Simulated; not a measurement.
Terminations of the (0001) face of alpha quartz against the chemical potential of O. Δμ(O) runs from -4.16 eV (Si-rich) to 0 (O-rich), a span set by the bulk's formation energy; reservoirs: ½ O2(g), silicon. Values are surface energies in J/m², without vibrational terms. Labels give the top and bottom planes; other terminations than these are not in the comparison. Both slabs were relaxed from the plain bulk cut in a 1×1 cell, without a search for reconstructions. The O / O slab stays in a metastable cleaved state with terminal Si=O groups; the known dense reconstruction, where these close into Si–O–Si bridges, lies much lower and is left out.

Level of theory: PBE (plane waves to 420 eV, PAW).

Terminations: O / O (stoichiometric); Si / Si (excess 1 Si).

Which of these two unreconstructed terminations is lower at each limit, and at what surface energy?

Si-rich: Si / Si (excess 1 Si), 1.25 J/m²; O-rich: O / O (stoichiometric), 2.20 J/m².
